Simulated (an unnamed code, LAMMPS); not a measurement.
Ge well of 9 atomic layers along [001] in random Si0.2Ge0.8, interfaces one step of a layer

Cell 17.11 × 17.11 × 51.50 Å, Si104Ge544, 648 atoms. Prepared with Tersoff's 1989 multicomponent potential (SiCGe.tersoff) in LAMMPS: minimisation of the atomic positions in this fixed cell, which the potential finds stretched (pressure -3.4 GPa).

That structure was relaxed on in the same fixed cell with PBE, support functions at accuracy medium on the grid of 370 eV in the unnamed code. Basis: localised support functions (accuracy medium) on a full density matrix. k-points: zone centre alone; occupations: Fermi-Dirac, 0.010 eV; spin polarisation not allowed. Scalar-relativistic, no spin-orbit coupling.

What does DFT change in the classical structure?

The energy falls by 0.4 meV an atom over 3 steps; atoms move by 0.021 Å root mean square, 0.05 Å at most.
```
quantity                   classical minimum  after DFT steps
-------------------------  -----------------  ---------------
4-fold atoms (%)                       100.0            100.0
spread of bond angles (°)                0.7              1.0
```
